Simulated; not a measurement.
# Sensitivity of a calculation on In2O3 (Ia-3, 40 atoms in the cell) to its settings

```xyz
40
Lattice="-4.9826 4.9826 4.9826 4.9826 -4.9826 4.9826 4.9826 4.9826 -4.9826" Properties=species:S:1:pos:R:3 pbc="T T T"
In     2.4913     2.4913     2.4913
In    -2.4913     2.4913     2.4913
In     2.4913     2.4913    -2.4913
In     2.4913    -2.4913     2.4913
In     4.6488     0.0000     2.4913
In     0.3338     0.0000     7.4739
In     2.4913     4.6488     0.0000
In     7.4739     0.3338     0.0000
In     0.0000     2.4913     4.6488
In     0.0000     7.4739     0.3338
In     0.3338     4.9826     2.4913
In     4.6488     4.9826    -2.4913
In     2.4913     0.3338     4.9826
In    -2.4913     4.6488     4.9826
In     4.9826     2.4913     0.3338
In     4.9826    -2.4913     4.6488
O      3.8914     1.5237     3.8187
O      6.0738     3.4589     3.8187
O      1.0912     1.5237     6.1466
O     -1.0912     3.4589     6.1466
O      3.8187     3.8914     1.5237
O      3.8187     6.0738     3.4589
O      6.1466     1.0912     1.5237
O      6.1466    -1.0912     3.4589
O      1.5237     3.8187     3.8914
O      3.4589     3.8187     6.0738
O      1.5237     6.1466     1.0912
O      3.4589     6.1466    -1.0912
O      1.0912     3.4589     1.1639
O     -1.0912     1.5237     1.1639
O      3.8914     3.4589    -1.1639
O      6.0738     1.5237    -1.1639
O      1.1639     1.0912     3.4589
O      1.1639    -1.0912     1.5237
O     -1.1639     3.8914     3.4589
O     -1.1639     6.0738     1.5237
O      3.4589     1.1639     1.0912
O      1.5237     1.1639    -1.0912
O      3.4589    -1.1639     3.8914
O      1.5237    -1.1639     6.0738
```

Base run A: LDA (PW92), PAW files made with PBE, self-consistent single point.

Its settings: basis.ecutwfc = 420 eV; kpoints.mp_grid.grid = 3 3 3; hamiltonian.xc = lda; hamiltonian.pseudopotentials = {kind: paw} (the program's default PAW files); scf.occupations.method = cold; scf.occupations.width = 0.2 eV.

The starting cell was generated: these elements placed on a structure prototype, without a prior relaxation; it need not be a known phase or ordering of this composition. Its lattice was rescaled by a random factor within 2.5 % of one. In the base run, with a pressure of about 6 GPa the cell is away from its equilibrium volume at this level. The program's pressure includes its estimate of the finite-basis (Pulay) stress.

ΔF is the free energy per atom less that of run A. 

These are the values that this program gave, and no reference.

Run A gave: pressure (GPa) 5.79; largest force (eV/Å) 0.384; gap on the mesh (eV) 1.334; k-points 4.

Runs:
- B: kpoints.mp_grid.grid: 3 3 3 → 6 6 6
- C: kpoints.mp_grid.shift: default → 0 0 0.5
- D: crystal.symmetry.detect: default → false; width narrowed by the program to 0.1730 eV
- E: scf.mixing.algorithm: default (the program chose MSR1) → msr1; width narrowed by the program to 0.1730 eV
- F: scf.mixing.algorithm: default (the program chose MSR1) → anderson; scf.mixing.beta: default → 0.5; width narrowed by the program to 0.1730 eV

Q: What does run C change against A?

A: The free energy stays essentially unchanged (within 1 meV/atom), the pressure stays at 5.79 GPa, the largest force stays at 0.384 eV/Å and the gap on the mesh goes from 1.334 to 1.717 eV. The material's gap has not changed: the shifted mesh misses Γ, where the conduction band has its minimum, so the gap read from its points is too wide.

```csv
run,ΔF (meV/atom),pressure (GPa),largest force (eV/Å),gap on the mesh (eV),k-points
A,0.00,5.79,0.384,1.334,4
B,-0.06,5.79,0.384,1.334,18
C,-0.08,5.79,0.384,1.717,10
D,0.00,5.79,0.384,1.334,14
E,0.00,5.79,0.384,1.334,4
F,0.00,5.79,0.384,1.334,4
```

Keys are those of the program.
